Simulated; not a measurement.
Adsorption energy and surface dipole of N on the 1x1 (101) (indexed on the two-atom tetragonal cell) surface of TiAl (cut with top plane Al + Ti), one in a 2x1 cell, started at the site 'hollow Al-Ti-Ti over Al at depth 2.4 Å', worked from the runs' numbers; total energies count from the potentials' own zero.

All values below come from PBE (plane waves to 420 eV, PAW).

Slab: 17 atoms, 7.1 Å thick at the start under the adsorbate (thin: gaps and levels are the slab's own); k 5x6x1, smearing 0.1 eV, dipole-corrected; 8 atoms held, the rest relaxed; start symmetry kept, larger cells not searched; no spin, no spin-orbit, no U, no dispersion correction. At the end it is bonded to Al + 2 Ti. In PBE this state lies 0.07 eV over the lowest of the starts that converged ('bridge Ti-Ti (span 2.8 Å)').

```json
[
 {"quantity": "slab with the adsorbate", "value": "-24683.771 eV"},
 {"quantity": "clean slab, same cell and mesh", "value": "-24297.872 eV"},
 {"quantity": "reference, ½ N2(g)", "value": "-384.013 eV"},
 {"quantity": "area of the cell", "value": "27.99 Å²"},
 {"quantity": "change of the step from the bottom to the top vacuum level", "value": "0.566 eV"}
]
```

### Question
What is the adsorption energy against this reference?

### Answer
E(slab + adsorbate) − E(slab) − E(reference) = -1.89 eV, so in this state the adsorbate is more stable than in the reference, at a coverage of 3.57 a nm².

### Question
What dipole does adsorption add to the slab along the outward normal (Helmholtz relation, ε₀ = 0.005526 e/(V·Å))?

### Answer
p = −ε₀·A·ΔV = -0.087 e·Å = -0.42 D; its negative end points to the vacuum, which raises the vacuum level.
